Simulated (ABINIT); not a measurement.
**Several settings converged on Ir (Fm-3m, 1 atom in the cell)**

```
Ir
1.0
    0.00000     1.91040     1.91040
    1.91040     0.00000     1.91040
    1.91040     1.91040     0.00000
Ir
1
Cartesian
  0.00000   0.00000   0.00000
```

Base method: PBE, PAW (JTH v2.0 PBE PAW) (plane waves; ABINIT).

Base settings: pseudos = [Ir.GGA_PBE-JTH.xml]; ecut = 544 eV; pawecutdg = 1088 eV; occopt = 7; tsmear = 0.1 eV; ngkpt = 11 11 11; nshiftk = 1; shiftk = 0 0 0; potentials = JTH v2.0 PBE PAW; nband = 13.

The count of work is k-points × plane waves × bands × iterations; it is no time. 

**The k-point mesh**

Only quantities that move along the ladder and can be compared are tabulated.

These are the values that this program gave, and no reference: the one-centre exchange-correlation terms come from a truncated expansion.

```csv
ngkpt,free energy less the last step's (meV/atom),pressure (GPa),count of work / last
3 3 3,1337.36,41.91,0.014
4 4 4,-513.42,4.30,0.034
5 5 5,256.63,19.35,0.034
7 7 7,-76.27,13.46,0.069
9 9 9,-22.80,14.14,0.12
11 11 11,27.61,15.26,0.22
13 13 13,8.24,14.97,0.29
21 21 21,0.00,14.73,1.0
```

Coarsest ngkpt that holds the free energy within 5 meV/atom: not settled: the last two steps still differ by 8.2 meV/atom, over half the tolerance, so the ladder does not show it.

State of the pressure at the end of the ladder: still drifting one way, by 0.53 GPa over the last two steps, so the last step is no safe reference.

**The k-point mesh at a smearing width of 0.05 eV**

In this ladder: tsmear = 0.05 eV.

The second cell is the first with its lattice scaled by 0.98.

Only quantities that move along the ladder and can be compared are tabulated.

These are the values that this program gave, and no reference: the one-centre exchange-correlation terms come from a truncated expansion.

| ngkpt | free energy less the last step's (meV/atom) | energy of the compressed cell less the first (meV/atom) | pressure (GPa) | count of work / last |
|---|---|---|---|---|
| 5 5 5 | 259.17 | 173.33 | 19.25 | 0.012 |
| 8 8 8 | 79.81 | 155.97 | 16.16 | 0.043 |
| 11 11 11 | 30.11 | 150.69 | 15.20 | 0.067 |
| 16 16 16 | 10.77 | 149.17 | 14.95 | 0.19 |
| 20 20 20 | -4.21 | 147.28 | 14.58 | 0.35 |
| 29 29 29 | 0.00 | 147.80 | 14.68 | 1.0 |

Coarsest ngkpt that holds the pressure within 1 GPa of the last step, with all finer ones: 11 11 11, at 0.067 of the last step's count of work; the step before is off by 1.5 GPa.

Coarsest ngkpt that holds the free energy within 5 meV/atom: not settled: the last two steps still differ by 4.2 meV/atom, over half the tolerance, so the ladder does not show it.

Coarsest ngkpt that holds the energy of the compressed cell less the first within 2 meV/atom of the last step, with all finer ones: 16 16 16, at 0.19 of the last step's count of work; the step before is off by 2.9 meV/atom.

**The width of Gaussian smearing**

In this ladder: ngkpt = 18 18 18.

Narrow widths need finer meshes than wide ones, so the last steps can hold mesh noise.

Only quantities that move along the ladder and can be compared are tabulated; pressure and forces are left out, as mesh noise rules them at narrow widths.

These are the values that this program gave, and no reference: the one-centre exchange-correlation terms come from a truncated expansion.

| tsmear | free energy less the last step's (meV/atom) |
|---|---|
| 1 eV | -232.63 |
| 0.5 eV | -53.36 |
| 0.3 eV | -18.09 |
| 0.1 eV | 0.00 |

Widest tsmear that holds the free energy within 5 meV/atom: not settled: the last two steps still differ by 18 meV/atom, over half the tolerance, so the ladder does not show it.

On the base run: the starting cell has typed, rounded lattice constants, without a prior relaxation at this level. Its lattice was rescaled by up to half a per cent. Spin polarisation is off. In the base run, with a pressure of about 15 GPa the cell is away from its equilibrium volume at this level.

Left out of this page: 2 runs of the series with a known weakness of the program.
